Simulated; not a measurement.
**(GaN)7/(VN)7 rock salt (110) superlattice on VN (GaN held in this type, which need not be the stable form) (the substrate's cell is 0.1 % off cubic on its mesh, so the two in-plane strains differ)**

A (110) superlattice of 7 layers of GaN and 7 of VN (both in the rock salt type), in-plane lattice that of VN; the cell holds Ga7N14V7 (GaN held in this type, which need not be the stable form); the substrate's cell, relaxed on its own mesh, departs from cubic by 0.1 %. VN is a metal, and barriers are from its Fermi level to the edges of the other layer. The negative electron barrier means that the Fermi level lies above GaN's conduction-band edge, so electrons spill into the GaN layer and the contact has no Schottky barrier for electrons at this level. PBE's gap for the strained GaN is only 0.25 eV; PBE underestimates gaps, which favours this spill, so neither value should be taken as the barrier of a real contact.

Calculation: PBE (plane waves to 420 eV, PAW). Scalar-relativistic, without spin–orbit coupling; the runs are not spin-polarised. Its k-point mesh 13×9×2, Fermi–Dirac width 0.05 eV.

```
Item                                                                                             Result
----------------------------------------------------------------------  -------------------------------
period                                                                                          21.10 Å
in-plane lattice vector                                                                         2.909 Å
strain of bulk GaN held on this lattice, in plane and along the normal  -3.60 and -3.46 %, then +1.80 %
hole barrier (PBE)                                                                              1.24 eV
electron barrier (PBE)                                                                         -0.99 eV
```

```
CELL_PARAMETERS angstrom
      2.90946     0.00000     0.00000
      0.00000     4.12063     0.00000
      0.00000     0.00000    21.10457
ATOMIC_POSITIONS crystal
  Ga 0.00000 0.00000 0.00336
  N  0.00000 0.50000 0.99950
  Ga 0.50000 0.50000 0.07340
  N  0.50000 0.00000 0.07492
  Ga 0.00000 0.00000 0.14782
  N  0.00000 0.50000 0.14706
  Ga 0.50000 0.50000 0.22029
  N  0.50000 0.00000 0.22029
  Ga 0.00000 0.00000 0.29276
  N  0.00000 0.50000 0.29351
  Ga 0.50000 0.50000 0.36718
  N  0.50000 0.00000 0.36565
  Ga 0.00000 0.00000 0.43722
  N  0.00000 0.50000 0.44108
  V  0.50000 0.50000 0.51954
  N  0.50000 0.00000 0.50883
  V  0.00000 0.00000 0.57927
  N  0.00000 0.50000 0.58495
  V  0.50000 0.50000 0.65280
  N  0.50000 0.00000 0.64996
  V  0.00000 0.00000 0.72029
  N  0.00000 0.50000 0.72029
  V  0.50000 0.50000 0.78777
  N  0.50000 0.00000 0.79061
  V  0.00000 0.00000 0.86131
  N  0.00000 0.50000 0.85563
  V  0.50000 0.50000 0.92104
  N  0.50000 0.00000 0.93174
```
